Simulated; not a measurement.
Data:

End structure of the (100) surface of TiAl3 in its 1x1 cell (cut with top plane 3 Al + Ti, bottom plane 3 Al + Ti), outermost plane spacing 1.92 Å in the ideal cut:

```
CELL_PARAMETERS angstrom
      3.84619     0.00000     0.00000
      0.00000     8.61940     0.00000
      0.00000     0.00000    26.00000
ATOMIC_POSITIONS crystal
  Al 0.50000 0.00000 0.31582
  Al 0.00000 0.74617 0.31320
  Al 0.00000 0.25383 0.31320
  Ti 0.50000 0.50000 0.31520
  Al 0.00000 0.50000 0.38808
  Al 0.50000 0.25001 0.38755
  Al 0.50000 0.74999 0.38755
  Ti 0.00000 0.00000 0.38953
  Al 0.50000 0.00000 0.46261
  Al 0.00000 0.74961 0.46274
  Al 0.00000 0.25039 0.46274
  Ti 0.50000 0.50000 0.46328
  Al 0.00000 0.50000 0.53739
  Al 0.50000 0.24961 0.53726
  Al 0.50000 0.75039 0.53726
  Ti 0.00000 0.00000 0.53672
  Al 0.50000 0.00000 0.61192
  Al 0.00000 0.75001 0.61245
  Al 0.00000 0.24999 0.61245
  Ti 0.50000 0.50000 0.61047
  Al 0.00000 0.50000 0.68418
  Al 0.50000 0.24617 0.68680
  Al 0.50000 0.75383 0.68680
  Ti 0.00000 0.00000 0.68480
```

Slab: 24 atoms, Al18Ti6, 9.6 Å thick at the start (thin: gaps and levels are the slab's own); k 10x5x1, smearing 0.1 eV, dipole-corrected; all atoms relaxed; start symmetry kept, larger cells not searched; no spin, no spin-orbit, no U.

Predict the work function of the top face from PBE run with an electronic-structure code.

4.34 eV

What surface energy (mean of both faces) does PBE give?

1.80 J/m²
